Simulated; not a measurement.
Base system: Ca in the fcc (Cu type) structure (space group Fm-3m, No. 225; a = 5.527 Å; relaxed with 0.1 eV smearing). Axes: x, y, z lie along the cube axes.

All numbers come from PBE (plane waves to 420 eV, PAW, no spin-orbit coupling).

Strains are applied to the cell and any free atomic positions relax; under biaxial strain the out-of-plane vector relaxes too.

One change was made to it. Results:

The shortest interatomic distance decreases by 0.098 Å to 3.810 Å; the energy rises by 7.6 meV/atom.

Task: Name the change that was made.
A) biaxial strain +2.08 %, plane normal [111], relaxed out of plane
B) biaxial strain +0.42 %, plane normal [111], relaxed out of plane
C) biaxial strain +2.50 %, plane normal [111], relaxed out of plane
D) biaxial strain −1.25 %, plane normal [111], relaxed out of plane
E) biaxial strain −2.50 %, plane normal [111], relaxed out of plane

Result: E, biaxial strain −2.50 %, plane normal [111], relaxed out of plane. For comparison, the shortest interatomic distance in the other runs: biaxial strain −1.25 %, plane normal [111], relaxed out of plane gives 3.859 Å; biaxial strain +2.08 %, plane normal [111], relaxed out of plane gives 3.915 Å; biaxial strain +2.50 %, plane normal [111], relaxed out of plane gives 3.916 Å; biaxial strain +0.42 %, plane normal [111], relaxed out of plane gives 3.910 Å.

No phonon test of stability was made.

The program is a code for electronic structure.
